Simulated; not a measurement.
Start from InSb in the zinc blende structure (space group F-43m, No. 216; a = 6.556 Å). Axes: x, y, z lie along the cube axes.

Level of theory: r2SCAN, no SOC.

Before the change:

| Item | Value |
|---|---|
| Valley order | Γ 0.02 eV; L along ⟨111⟩ 0.77 eV; a point along ⟨100⟩, about 0.8 Å⁻¹ from Γ 1.48 eV |
| Volume per atom | 35.23 Å³ |
| Pressure | 0.0 GPa |

The change: tensile biaxial strain of 0.42 % in the plane normal to [111], as in epitaxy on a mismatched substrate; the out-of-plane cell vector and the atoms relax.

Task: How does this affect the energy relative to the base, valley order, volume per atom and pressure?

Result: The energy goes up by 0.4 meV/atom; the valley order (the lowest conduction-band minima on the path, energy above the VBM, named in the base's zone) becomes Γ 0.03 eV; L along [111] 0.70 eV; L along [1-1-1] 0.77 eV; a point along [001], about 0.8 Å⁻¹ from Γ 1.47 eV (base: Γ 0.02 eV; L along ⟨111⟩ 0.77 eV; a point along ⟨100⟩, about 0.8 Å⁻¹ from Γ 1.48 eV); the volume per atom rises by 0.21 Å³ (35.23 Å³ → 35.44 Å³); the pressure (mean of the normal stresses, compression positive) goes from zero to -0.3 GPa.

Spin-orbit coupling, missing from these runs, strongly splits the top of InSb's valence band and would change the energies above the VBM. Stability against distortions was not tested. All final runs are without spin polarisation. The gaps of 0.02 and 0.03 eV are smaller than the smearing width (0.05 eV). In the strained crystal the VBM lies slightly off Γ, which points to an inversion of the s-like conduction level and a p-like valence level at Γ. The step from 0.02 to 0.03 eV is then no upward shift of the s-like Γ valley, which tension lowers. This inversion rests on the nearly closed gap of this level of theory without spin-orbit coupling, and shouldn't be expected of real InSb at this strain.
